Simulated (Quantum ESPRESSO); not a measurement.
Troubleshooting Quantum ESPRESSO: a failed run on Al2Cu (I4/mcm, 6 atoms in the cell). The aim is a self-consistent single point with DFT, PBE, plane waves, PSlibrary PAW (PBE) pseudopotentials.

This input was run:

```fortran
&control
 calculation = 'scf'
 prefix = 'Al2Cu'
 outdir = './work'
 pseudo_dir = './'
 tprnfor = .true.
 tstress = .true.
/
&system
 ibrav = 7
 celldm(1) = 11.101849964
 celldm(3) = 0.79787078674
 nat = 6
 ntyp = 2
 ecutwfc = 50
 ecutrho = 300
 occupations = 'smearing'
 smearing = 'gaussian'
 degauss = 0.0073499
 input_dft = 'tb09'
/
&electrons
 conv_thr = 1e-10
 mixing_beta = 0.7
/
ATOMIC_SPECIES
Al    26.9815  Al.pbe-n-kjpaw_psl.1.0.0.UPF
Cu    63.5460  Cu.pbe-dn-kjpaw_psl.1.0.0.UPF
ATOMIC_POSITIONS crystal
Al   -0.500000000    0.658610000    0.841390000
Al   -0.500000000    0.341390000    0.158610000
Al   -0.817220000    0.158610000    0.658610000
Al   -0.182780000    0.841390000    0.341390000
Cu    0.000000000    0.250000000    0.250000000
Cu    0.000000000    0.750000000    0.750000000
K_POINTS automatic
6 6 6  0 0 0
```

Output (repeated stretches shortened):

```
     file Al.pbe-n-kjpaw_psl.1.0.0.UPF: wavefunction(s)  3S 3P renormalized
     file Cu.pbe-dn-kjpaw_psl.1.0.0.UPF: wavefunction(s)  4S 3D renormalized

 %%%%%%%%%%%%%%%%%%%%%%%%%%%%%%%%%%%%%%%%%%%%%%%%%%%%%%%%%%%%%%%%%%%%%%%%%%%%%%
     Error in routine set_dft_from_name (2):
     libxc needed for this functional
 %%%%%%%%%%%%%%%%%%%%%%%%%%%%%%%%%%%%%%%%%%%%%%%%%%%%%%%%%%%%%%%%%%%%%%%%%%%%%%

     stopping ...
```

Q: From the messages shown, name the fault and mend the input.

A: The fault is a functional that needs a library missing from this build. The functional is available through Libxc alone, and this build has none. To fix it, use a built-in functional, or a build with Libxc. The program stopped before any SCF iteration.

An input that runs soundly differs in these lines (not the only fix; some lines may just follow from the change or write a value another way):
```diff
- input_dft = 'tb09'
```

With that input, the run converged in 13 iterations: free energy E − TS -7949.1901 eV; Fermi level (on the code's own zero) 10.55 eV; pressure 12.29 GPa; largest force (vector length) 0.099 eV/Å (DFT, PBE, plane waves, PSlibrary PAW (PBE) pseudopotentials).

On the sound input: the starting cell comes from a database of computed structures (which also holds hypothetical and non-ambient phases and stackings), without a prior relaxation at this level. Its lattice was rescaled by a random factor within 2.5 % of one. Spin polarisation is off. With a pressure of about 12 GPa the cell is away from its equilibrium volume at this level.
